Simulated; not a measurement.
# SnO2: response to strain

Start from SnO2 in the rutile structure (space group P4_2/mnm, No. 136; a = 4.769 Å, c = 3.211 Å). Axes: x, y, z lie along a, b, c of the conventional cell.

Strains are applied to the cell and any free atomic positions relax; under biaxial strain the out-of-plane vector relaxes too.

Levels (PAW, earlier PAW set): PBEsol (420 eV, spin-orbit coupling left out); r2SCAN (500 eV, no spin-orbit coupling); HSE06 (420 eV, no spin-orbit coupling); PBEsol+SOC (420 eV, with spin-orbit coupling).

Band gaps by level, all at the geometries relaxed with PBEsol:

```json
[
 {"case": "base", "PBEsol": "0.92 eV", "r2SCAN": "1.70 eV", "HSE06": "2.76 eV", "PBEsol+SOC": "0.93 eV"},
 {"case": "biaxial strain −1.91 %, plane normal [001], relaxed out of plane", "PBEsol": "1.10 eV", "r2SCAN": "1.90 eV", "HSE06": "2.96 eV", "PBEsol+SOC": "1.11 eV"},
 {"case": "isotropic strain −3.10 %", "PBEsol": "2.01 eV", "r2SCAN": "2.86 eV", "HSE06": "3.95 eV", "PBEsol+SOC": "2.02 eV"},
 {"case": "isotropic strain −1.53 %", "PBEsol": "1.44 eV", "r2SCAN": "2.25 eV", "HSE06": "3.33 eV", "PBEsol+SOC": "1.45 eV"}
]
```

Single points use the geometry relaxed with PBEsol. The spin-orbit shifts are approximate. No phonon test of stability was made.
